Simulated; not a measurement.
Formation energies of neutral defects against the elements (graphite for carbon, diatomic gases, S8), in fcc Pd (eV), each at one geometry relaxed with PBE and evaluated with PBE, r2SCAN. Cell and caveats: 32-site cell; 6×6×6 shifted k-points; finite-size errors of tenths of an eV; the relaxation kept the symmetry of the starting site. The rows are drawn at random from this host's settled ones; left out are rows whose spin state changes with the functional.

```csv
defect,x: PBE (eV),y: r2SCAN (eV)
P on the Pd site,-0.78,-0.74
Pd vacancy,1.23,1.43
Cl on the Pd site,1.46,1.17
B on the Pd site,1.72,1.88
S on the Pd site,0.35,?
```

Q: Fit a straight line to the 4 complete rows and predict the last.

A: Means: x = 0.907, y = 0.935; Sxx = 3.9171, Sxy = 3.8838. Slope 3.8838 / 3.9171 = 0.99, intercept 0.935 − 0.99 × 0.907 = 0.04 eV; the rows scatter by 0.27 eV about the line, and R² = 0.96. Prediction: 0.04 + 0.99 × 0.35 = 0.39 eV. The calculation gave 0.26 eV, 0.13 eV below the line, within its scatter.
